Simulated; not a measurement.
System: SiC (model structure, P6₂22, No. 180, 6 atoms in the cell). Method: G0W0@PBEsol (unnamed code hard PAW, contour deformation).

The same calculation (at the PBEsol cell, 9.534 Å³/atom) with different numerical settings; throughout: response cutoff 100 eV, empty bands 239:

```
run   k mesh  quasiparticle gap on the mesh (eV)  quasiparticle gap at Γ (eV)   rough time
---  -------  ----------------------------------  ---------------------------  -----------
1      6×6×2                               1.387                        4.076   3 core-min
2      9×9×2                               1.532                        4.075  10 core-min
3    12×12×4                               1.385                        4.079     3 core-h
```

In the column quasiparticle gap at Γ (eV) the first row differs from the last by -0.003 and the next to last by -0.004.

The 9×9×2 mesh lacks the k-point (0, 1/2, 0), where the other two meshes find the conduction band minimum, so its gap on the mesh comes out too high.

The last row is no converged limit: other settings stay fixed.

A model structure was made by putting elements into a prototype or built by hand; it is no filed structure, need not be a known phase, and can be a saddle point held by its symmetry.
